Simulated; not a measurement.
# Step by step: formation energy of the neutral Cu_i in TaN (rock salt, Fm-3m)

Consider the formation energy of the neutral Cu_i in TaN (rock salt, Fm-3m). Reaction: 32 TaN (rock salt) + Cu (fcc) → cell A.

A: a supercell of 64 sites of TaN (rock salt, Fm-3m) with Cu off the lattice sites (4 N at 1.94 Å); atoms over 4.5 Å from these centres sit 0.14 Å off their sites on average, so the host itself has distorted; partly filled levels (a metallic host or states in the gap) with PBE; an odd number of electrons; spin state with PBE: no moments.

Setting: static, neutral cells (PAW) whose structures rest at the PBE level. The program runs with its default PAW set. Other levels take these structures. The lattices are those relaxed with PBE, so at other levels the solids can be strained. Larger cells are relaxed from a start prepared with the learned potential CHGNet, on a coarser mesh till forces fall under 0.03 eV/Å, which some starts already meet. A dispersion term (D3(BJ), or D4 for r2SCAN) was computed beside these levels and is taken off wherever the name lacks it. Spin-orbit coupling is left out. The d electrons get no Hubbard U. Mesh and cell size may move defect energies by 0.1 eV or more. The value holds for the reservoirs listed; other chemical potentials shift it. The host distorts throughout a defect's cell, so the value holds the energy of that distortion too. Cell A has symmetry P-43m within 0.02 Å and got no random move, so less symmetric positions, which may lie lower, weren't tried. The ideal host is held by its symmetry; this phase can be unstable at 0 K, and cells of lower symmetry may take up part of its distortion.

Total energies of the cells in eV, at zero smearing width. They compare only within one column; the weights balance every element.

```
cell             atoms  weight         r2SCAN
---------------  -----  ------  -------------
A: TaN:Cu_i         65      +1  -337222.51104
TaN (rock salt)     64      −1  -330592.50844
Cu (fcc)             1      −1    -6631.22729
```

r2SCAN: (-337222.51104) − (-330592.50844) − (-6631.22729) = 1.225 eV.

What follows from the r2SCAN value: Putting Cu into the ideal rock-salt cell and letting the atoms relax costs 1.22 eV in all. As the host distorts throughout the cell, this isn't the cost of the defect alone, and no equilibrium concentration follows from it. That would need a host cell relaxed with the same freedom to distort.
